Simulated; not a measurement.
A computed series for HfN: response to strain

Consider HfN in the rock salt structure (space group Fm-3m, No. 225; relaxed with 0.1 eV smearing).

```
HfN
1.0
    0.00000     2.27415     2.27415
    2.27415     0.00000     2.27415
    2.27415     2.27415     0.00000
N Hf
1 1
Cartesian
  0.00000   0.00000   0.00000
  2.27415   2.27415   2.27415
```

Cartesian axes are those of the cell as printed.

Strains are applied to the cell and any free atomic positions relax; under biaxial strain the out-of-plane vector relaxes too.

Method: PBE, scalar-relativistic without spin-orbit coupling, earlier PAW set.

Candidates:
(a) uniaxial strain ε_zz = +2.24 %
(b) biaxial strain −3.57 %, plane normal [001], relaxed out of plane
(c) isotropic strain −3.93 %

Notes on the quantities. energy relative to the base: free energy F.

**Question.** Order them by energy relative to the base, lowest first.

**Answer.** (a) uniaxial strain ε_zz = +2.24 % (+9.6 meV/atom), (b) biaxial strain −3.57 %, plane normal [001], relaxed out of plane (+69 meV/atom), (c) isotropic strain −3.93 % (+153 meV/atom)

Whether these cells are dynamically stable was not tested. The final runs are not spin-polarised. An odd electron count without spin: HfN.
